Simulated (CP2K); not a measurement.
Input and output of a self-consistent single point for RuAl (P4mm, 2 atoms in the cell) (CP2K).

Method of the run: PBE, GPW, TZVP-MOLOPT-SR-GTH basis, GTH-PBE potentials (GTH_POTENTIALS) in CP2K.

```yaml
crystal:
  lattice:
    - [2.97505, 0.00000, 0.00000]
    - [0.00000, 2.97505, 0.00000]
    - [0.00000, 0.00000, 2.97505]
  atoms:
    - { symbol: Al, position: [0.50000, 0.50000, 0.51681] }
    - { symbol: Ru, position: [0.00000, 0.00000, 0.00000] }
```

Reference input (self-consistent single point, DFT PBE, GPW, TZVP-MOLOPT-SR-GTH basis, GTH-PBE potentials (GTH_POTENTIALS)): CUTOFF = 500 Ry; REL_CUTOFF = 50 Ry; SMEAR/METHOD = FERMI_DIRAC; ELECTRONIC_TEMPERATURE = 1160.45 K; KPOINTS/SCHEME = MONKHORST-PACK 5 5 5; XC_FUNCTIONAL = PBE; Al/BASIS_SET = TZVP-MOLOPT-SR-GTH; Al/POTENTIAL = GTH-PBE-q3; Ru/BASIS_SET = TZVP-MOLOPT-SR-GTH; Ru/POTENTIAL = GTH-PBE-q16; METHOD = GPW; EPS_DEFAULT = 1e-10. This run's input differs from it in these lines:

```diff
@@ -22,3 +22,3 @@
       SCF_GUESS ATOMIC
-      EPS_SCF 1E-7
+      EPS_SCF 1E-12
       MAX_SCF 100
```

The program printed (abridged):

```
 SCF WAVEFUNCTION OPTIMIZATION

  Step     Update method      Time    Convergence         Total energy    Change
     1 NoMix/Diag. 0.30E+00      -     4.02048819       -97.4848755111 -9.75E+01
     2 Broy./Diag. 0.30E+00      -     0.12286706       -98.5277149703 -1.04E+00
     3 Broy./Diag. 0.30E+00      -     0.12944333       -97.5785191322  9.49E-01
     4 Broy./Diag. 0.30E+00      -     0.04031034       -96.8525250637  7.26E-01
     5 Broy./Diag. 0.30E+00      -     0.00420817       -96.9057366773 -5.32E-02
     6 Broy./Diag. 0.30E+00      -     0.00351217       -96.8355384534  7.02E-02
   [... 90 lines left out ...]
    97 Broy./Diag. 0.30E+00      -     5.8302E-12       -96.8345643387 -1.85E-13
    98 Broy./Diag. 0.30E+00      -     2.3137E-11       -96.8345643387  1.90E-12
    99 Broy./Diag. 0.30E+00      -     6.8520E-12       -96.8345643387 -7.11E-14
   100 Broy./Diag. 0.30E+00      -     4.5441E-11       -96.8345643387  4.12E-13
  Leaving inner SCF loop after reaching   100 steps.

  Overlap energy of the core charge distribution:               0.00000000000051
  Self energy of the core charge distribution:               -173.58670210085620
  Core Hamiltonian energy:                                     40.72212321695838
  Hartree energy:                                              47.08018946506495
   [... lines left out ...]
  Fermi energy:                                                 0.49121118349498
  Total energy:                                               -96.83456433865403
   [... lines left out ...]
 *  /   \                                                                      *
 * [ABORT]                                                                     *
 *  \___/     SCF run NOT converged. To continue the calculation regardless,   *
 *    |             please set the keyword IGNORE_CONVERGENCE_FAILURE.         *
 *  O/|                                                                        *
 * /| |                                                                        *
 * / \                                                            qs_scf.F:702 *
 *******************************************************************************

 ===== Routine Calling Stack =====

            4 scf_env_do_scf
            3 qs_energies
            2 qs_forces
            1 CP2K
Abort(1) on node 0 (rank 0 in comm 0): application called MPI_Abort(MPI_COMM_WORLD, 1) - process 0
```

The run ended unconverged after 100 iterations. 

The starting cell has typed, rounded lattice constants, without a prior relaxation at this level. Its lattice was rescaled by up to half a per cent. One atom was moved a little off its site on purpose. Values carry the incompleteness of an atom-centred basis.

Cost on one core of a shared machine: roughly 6 min.
